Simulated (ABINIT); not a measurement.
ABINIT run on BAs (R3m, 2 atoms in the cell): self-consistent single point

Method: PBE, PAW (JTH v2.0 PBE PAW) (plane waves; ABINIT 10.0.3).

The input file:

```
# BAs, JTH v2.0 PBE PAW
pp_dirpath "./"
pseudos "B.GGA_PBE-JTH.xml, As.GGA_PBE-JTH.xml"
acell 3.3698305028 3.3698305028 3.3698305028 Angstrom
rprim
        -0.0000000000    0.7071067812    0.7071067812
         0.7071067812   -0.0000000000    0.7071067812
         0.7071067812    0.7071067812   -0.0000000000
natom 2
ntypat 2
znucl 5 33
typat 1 2
xred
         0.0060570000    0.0060570000    0.0060570000
         0.2500000000    0.2500000000    0.2500000000
ecut 20
pawecutdg 40
pawovlp -1
occopt 3
tsmear 0.02 eV
nband 14
kptopt 1
ngkpt 5 5 5
nshiftk 1
shiftk 0 0 0
nstep 60
tolvrs 1.0e-12
prtwf 0
prtden 0
prtvol 1
enunit 2
```

The program printed (abridged):

```
 Symmetries : space group R3 m (#160); Bravais hR (rhombohedral)

 -outvars: echo values of preprocessed input variables --------
            acell      6.3680567645E+00  6.3680567645E+00  6.3680567645E+00 Bohr
             ecut      2.00000000E+01 Hartree
           enunit           2
              ixc     -101130
         kptrlatt        5    0    0      0    5    0      0    0    5
          kptrlen      3.18402838E+01
            natom           2
            nband          14
            ngfft          27      27      27
          ngfftdg          40      40      40
             nkpt          19
            nstep          60
             nsym           6
           ntypat           2
           occopt           3
        pawecutdg      4.00000000E+01 Hartree
          pawovlp     -1.0000000000E+00
            rprim     -0.0000000000E+00  7.0710678120E-01  7.0710678120E-01
                       7.0710678120E-01 -0.0000000000E+00  7.0710678120E-01
                       7.0710678120E-01  7.0710678120E-01 -0.0000000000E+00
          spgroup         160
           tolvrs      1.00000000E-12
           tsmear      7.34986508E-04 Hartree
            typat      1  2
           useylm           1
             xred      6.0570000000E-03  6.0570000000E-03  6.0570000000E-03
                       2.5000000000E-01  2.5000000000E-01  2.5000000000E-01
            znucl        5.00000   33.00000

== DATASET  1 ==================================================================

 Real(R)+Recip(G) space primitive vectors, cartesian coordinates (Bohr,Bohr^-1):
 R(1)=  0.0000000  4.5028961  4.5028961  G(1)= -0.1110396  0.1110396  0.1110396
 R(2)=  4.5028961  0.0000000  4.5028961  G(2)=  0.1110396 -0.1110396  0.1110396
 R(3)=  4.5028961  4.5028961  0.0000000  G(3)=  0.1110396  0.1110396 -0.1110396
 Unit cell volume ucvol=  1.8260211E+02 bohr^3
 Angles (23,13,12)=  6.00000000E+01  6.00000000E+01  6.00000000E+01 degrees

 Coarse grid specifications (used for wave-functions):

 getcut: wavevector=  0.0000  0.0000  0.0000  ngfft=  27  27  27
         ecut(hartree)=     20.000   => boxcut(ratio)=   2.03108

 Fine grid specifications (used for densities):

 getcut: wavevector=  0.0000  0.0000  0.0000  ngfft=  40  40  40
         ecut(hartree)=     40.000   => boxcut(ratio)=   2.20627

   4.97343271E+02                                ecore*ucvol(ha*bohr**3)

_setup2: Arith. and geom. avg. npw (full set) are     780.328     780.277

--- !BeginCycle
solver: {iscf: 17, nstep: 60, nline: 4, wfoptalg: 10, }
tolerances: {tolvrs: 1.00E-12, }
...

     iter   Etot(hartree)      deltaE(h)  residm     nres2
 ETOT  1  -115.64232391137    -1.156E+02 4.272E+01 7.465E+00
 ETOT  2  -116.73666379095    -1.094E+00 2.655E-02 2.513E+00
 ETOT  3  -116.73106815187     5.596E-03 5.190E-03 7.080E-01
 ETOT  4  -116.72967523499     1.393E-03 3.528E-04 2.113E-02
 ETOT  5  -116.72970236161    -2.713E-05 3.028E-04 4.702E-03
 ETOT  6  -116.72973271831    -3.036E-05 2.409E-04 1.340E-03
   [... 5 lines left out ...]
 ETOT 12  -116.72973039760    -1.384E-10 4.295E-05 2.306E-09
 ETOT 13  -116.72973039768    -8.527E-11 2.374E-05 6.510E-10
 ETOT 14  -116.72973039778    -1.032E-10 1.454E-05 8.094E-12
 ETOT 15  -116.72973039779    -2.885E-12 7.737E-06 1.354E-12
 ETOT 16  -116.72973039778     3.837E-12 4.657E-06 1.435E-13

 At SCF step   16       nres2   =  1.44E-13 < tolvrs=  1.00E-12 =>converged.

 Cartesian components of stress tensor (hartree/bohr^3)
  sigma(1 1)= -1.42515277E-04  sigma(3 2)= -4.89229772E-05
  sigma(2 2)= -1.42515277E-04  sigma(3 1)= -4.89229772E-05
  sigma(3 3)= -1.42515277E-04  sigma(2 1)= -4.89229772E-05

 ----iterations are completed or convergence reached----

 reduced coordinates (array xred) for    2 atoms
       0.006057000000      0.006057000000      0.006057000000
       0.250000000000      0.250000000000      0.250000000000
 cartesian forces (eV/Angstrom) at end:
    1     -0.53601682465967    -0.53601682465967    -0.53601682465967
    2      0.53601682465967     0.53601682465967     0.53601682465967
 frms,max,avg= 5.3601682E-01 5.3601682E-01  -1.166E-05 -1.166E-05 -1.166E-05 e/A
 length scales=  6.368056764536  6.368056764536  6.368056764536 bohr
              =  3.369830502800  3.369830502800  3.369830502800 angstroms
 Fermi (or HOMO) energy (hartree) =   0.28794   Average Vxc (hartree)=  -0.38433
 Eigenvalues (hartree) for nkpt=  19  k points:
 kpt#   1, nband= 14, wtk=  0.00800, kpt=  0.0000  0.0000  0.0000 (reduced coord)
  -1.05276   -1.05276   -1.05274   -1.05206   -1.05206   -0.30547    0.24874    0.27108
   0.27108    0.37737    0.37737    0.39531    0.43764    0.61606
      occupation numbers for kpt#   1
   2.00000    2.00000    2.00000    2.00000    2.00000    2.00000    2.00000    2.00000
   2.00000    0.00000    0.00000    0.00000    0.00000    0.00000
 prteigrs : prtvol=0 or 1, do not print more k-points.

 Fermi (or HOMO) energy (eV) =   7.83512   Average Vxc (eV)= -10.45825
 Eigenvalues (   eV  ) for nkpt=  19  k points:
 kpt#   1, nband= 14, wtk=  0.00800, kpt=  0.0000  0.0000  0.0000 (reduced coord)
 -28.64716  -28.64716  -28.64656  -28.62799  -28.62799   -8.31239    6.76849    7.37646
   7.37646   10.26867   10.26867   10.75680   11.90882   16.76376
 prteigrs : prtvol=0 or 1, do not print more k-points.

--- !EnergyTerms
comment             : Components of total free energy in Hartree
kinetic             :  5.71386694305658E+00
hartree             :  3.32122895300067E+01
xc                  : -3.29209607415134E+00
Ewald energy        : -6.35670205439053E+01
psp_core            :  2.72364477978986E+00
local_psp           : -8.99656743310312E+01
spherical_terms     : -1.55474061581105E+00
internal            : -1.16729730312046E+02
'-kT*entropy'       : -1.26118012303787E-13
total_energy        : -1.16729730312046E+02
total_energy_eV     : -3.17637749939536E+03
...

-Cartesian components of stress tensor (GPa)         [Pressure=  4.1929E+00 GPa]
- sigma(1 1)= -4.19294351E+00  sigma(3 2)= -1.43936344E+00
- sigma(2 2)= -4.19294351E+00  sigma(3 1)= -1.43936344E+00
- sigma(3 3)= -4.19294351E+00  sigma(2 1)= -1.43936344E+00

 Calculation completed.
```

The run converged in 16 iterations.

The starting cell has typed, rounded lattice constants, without a prior relaxation at this level. Its lattice was rescaled by up to half a per cent. One atom was moved a little off its site on purpose. With a pressure of about 4 GPa the cell is away from its equilibrium volume at this level.

These are the values that this program gave, and no reference: the one-centre exchange-correlation terms come from a truncated expansion.
